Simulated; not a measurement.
A bare Li wire along [100], 5 atoms a period, off equilibrium:

```xyz
5
Lattice="14.5000 0.0000 0.0000 0.0000 14.5000 0.0000 0.0000 0.0000 3.4400" Properties=species:S:1:pos:R:3 pbc="T T T"
Li     5.5300     5.5300     1.7200
Li     5.5300     8.9700     1.7200
Li     7.2500     7.2500     0.0000
Li     8.9700     5.5300     1.7200
Li     8.9700     8.9700     1.7200
```

All values below come from PBE (plane waves to 420 eV, PAW). Mesh 1×1×18. No spin polarisation. One-dimensional cell, images about 11 Å apart. An idealised model, cut from the bulk lattice. Fermi–Dirac width 0.05 eV.

Task: What forces act on the atoms (eV/Å, in the order given)?

Result: 
| atom | Fx | Fy | Fz |
|---|---|---|---|
| Li1 | 0.180 | 0.180 | 0.000 |
| Li2 | 0.180 | -0.180 | 0.000 |
| Li3 | 0.000 | 0.000 | 0.000 |
| Li4 | -0.180 | 0.180 | 0.000 |
| Li5 | -0.180 | -0.180 | 0.000 |
